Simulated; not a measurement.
Consider TiC in the rock salt structure (space group Fm-3m, No. 225; a = 4.333 Å; relaxed with 0.1 eV smearing). Axes: x, y, z lie along the cube axes.

Computed with plane-wave PAW DFT at the PBE level (unnamed code 420 eV), scalar-relativistic without spin-orbit coupling.

For the base:

Shortest interatomic distance: 2.167 Å

Now apply this change: compressive biaxial strain of 1.50 % in the plane normal to [001], as in epitaxy on a mismatched substrate; the out-of-plane cell vector and the atoms relax.

**Question.** What does the calculation give for the shortest interatomic distance, out-of-plane strain, in-plane stress and energy relative to the base after the change?

**Answer.** The shortest interatomic distance falls by 0.0325 Å (2.167 Å → 2.134 Å); the out-of-plane strain is +0.74 %; the mean in-plane stress (compression positive) comes out as +9.4 GPa; the energy increases by 8.6 meV/atom.

Stability against distortions was not tested. The final runs are not spin-polarised.
